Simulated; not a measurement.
# KBr under a change: pressure 3 GPa

Base system: KBr in the rock salt structure (space group Fm-3m, No. 225; a = 6.6082 Å).

Perturbation: cell and atoms relaxed at a pressure of 3 GPa, kept in the rock salt structure. Real KBr has already turned to the CsCl structure at this pressure, so the values are for a metastable phase.

The values are results of plane-wave PAW DFT at the r2SCAN level (unnamed code 500 eV), without spin-orbit coupling, not measurements. k-mesh 9×9×9 (Γ-centred); smearing 0.05 eV (Fermi–Dirac).

Volume per atom: 31.53 Å³ (base 36.07 Å³)
Density: 3.13 g/cm³ (base 2.74 g/cm³)
Enthalpy H = E + PV relative to the base's energy: +0.63 eV/atom
Band gap: 5.49 eV (base 5.07 eV)
Gap character: direct at Γ (base direct at Γ)
Electron mass: 0.36 mₑ (at Γ) (base 0.39 mₑ (at Γ))
Valley order (the lowest conduction-band minima on the path, energy above the VBM, named in the base's zone): Γ 5.49 eV; X along ⟨100⟩ 6.17 eV (base Γ 5.07 eV; X along ⟨100⟩ 6.36 eV)

Load acts through the strain it causes; cell and atoms are relaxed under it. Masses are band curvatures over ±0.01 Å⁻¹ around the edge. Whether these cells are dynamically stable was not tested.
